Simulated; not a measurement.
# Several settings converged on Ru (P-3m1, 2 atoms in the cell)

```xyz
2
Lattice="1.3509 -2.3399 0.0000 1.3509 2.3399 0.0000 0.0000 0.0000 4.2672" Properties=species:S:1:pos:R:3 pbc="T T T"
Ru     1.3509     0.7800     1.1168
Ru     1.3509    -0.7800     3.2004
```

Base method: PBE (plane waves, PAW).

Base settings: basis.ecutwfc = 30.9 Ry; kpoints.mp_grid.grid = 14 14 8; hamiltonian.xc = pbe; hamiltonian.pseudopotentials = {kind: paw} (the program's default PAW files); scf.occupations.method = fermi_dirac; scf.occupations.width = 0.0073 Ry.

The count of work is k-points × plane waves × bands × iterations; it is no time. 

**The width of Fermi-Dirac smearing**

In this ladder: kpoints.mp_grid.grid = 23 23 13.

Narrow widths need finer meshes than wide ones, so the last steps can hold mesh noise.

Only quantities that move along the ladder and can be compared are tabulated; pressure and forces are left out, as mesh noise rules them at narrow widths.

| scf.occupations.width | free energy less the last step's (meV/atom) | energy extrapolated to zero width less the last step's (meV/atom) |
|---|---|---|
| 0.0735 Ry | -1673.62 | 4.62 |
| 0.0367 Ry | -384.87 | 34.12 |
| 0.022 Ry | -124.48 | 9.71 |
| 0.0147 Ry | -51.01 | 2.82 |
| 0.0073 Ry | -9.43 | 0.49 |
| 0.0037 Ry | 0.00 | 0.00 |

Widest scf.occupations.width that holds the free energy within 5 meV/atom: not settled: the last two steps still differ by 9.4 meV/atom, over half the tolerance, so the ladder does not show it.

Widest scf.occupations.width that holds the energy extrapolated to zero width within 1 meV/atom of the last step, with all finer ones: 0.0073 Ry; the step before is off by 2.8 meV/atom.

The extrapolation to zero width removes most of the smearing's effect on the energy.

**The width of Methfessel-Paxton smearing**

In this ladder: kpoints.mp_grid.grid = 23 23 13; scf.occupations.method = methfessel_paxton.

Narrow widths need finer meshes than wide ones, so the last steps can hold mesh noise.

Only quantities that move along the ladder and can be compared are tabulated; pressure and forces are left out, as mesh noise rules them at narrow widths.

```csv
scf.occupations.width,free energy less the last step's (meV/atom)
0.0367 Ry,2.17
0.022 Ry,0.82
0.0147 Ry,0.28
0.0073 Ry,-0.02
0.0037 Ry,0.00
```

Widest scf.occupations.width that holds the free energy within 2 meV/atom of the last step, with all finer ones: 0.022 Ry; the step before is off by 2.2 meV/atom.

**The mesh under tetrahedron occupations**

In this ladder: scf.occupations.method = tetrahedron; scf.occupations.width = default.

Only quantities that move along the ladder and can be compared are tabulated.

| kpoints.mp_grid.grid | free energy less the last step's (meV/atom) | pressure (GPa) | largest difference of a force vector from the last step's (eV/Å) | count of work / last |
|---|---|---|---|---|
| 6 6 3 | 35.59 | 7.97 | 0.020 | 0.0099 |
| 7 7 4 | 26.82 | 7.68 | 0.081 | 0.013 |
| 9 9 5 | -5.58 | 7.09 | 0.013 | 0.028 |
| 11 11 6 | 1.92 | 7.15 | 0.009 | 0.046 |
| 14 14 8 | 0.30 | 7.13 | 0.005 | 0.093 |
| 17 17 9 | 0.96 | 7.15 | 0.006 | 0.14 |
| 21 21 12 | 0.16 | 7.11 | 0.000 | 0.29 |
| 26 26 15 | 0.07 | 7.10 | 0.003 | 0.53 |
| 33 33 18 | 0.00 | 7.10 | 0.000 | 1.0 |

Coarsest kpoints.mp_grid.grid that holds the free energy within 5 meV/atom of the last step, with all finer ones: 11 11 6, at 0.046 of the last step's count of work; the step before is off by 5.6 meV/atom.

Coarsest kpoints.mp_grid.grid that holds the forces within 0.01 eV/Å of the last step, with all finer ones: 11 11 6, at 0.046 of the last step's count of work; the step before is off by 0.013 eV/Å.

Coarsest kpoints.mp_grid.grid that holds the pressure within 0.2 GPa of the last step, with all finer ones: 9 9 5, at 0.028 of the last step's count of work; the step before is off by 0.58 GPa.

On the base run: the starting cell has typed, rounded lattice constants, without a prior relaxation at this level. Its lattice was rescaled by up to half a per cent. One atom was moved a little off its site on purpose. Spin polarisation is off. In the base run, with a pressure of about 7 GPa the cell is away from its equilibrium volume at this level. The program's pressure includes its estimate of the finite-basis (Pulay) stress.

Left out of this page: 4 runs of the series outside the window shown, repeating another row's setting, or not comparable; 1 run of the series unsound by tests on forces, stress, charge or solver warnings.

Keys are those of the program.
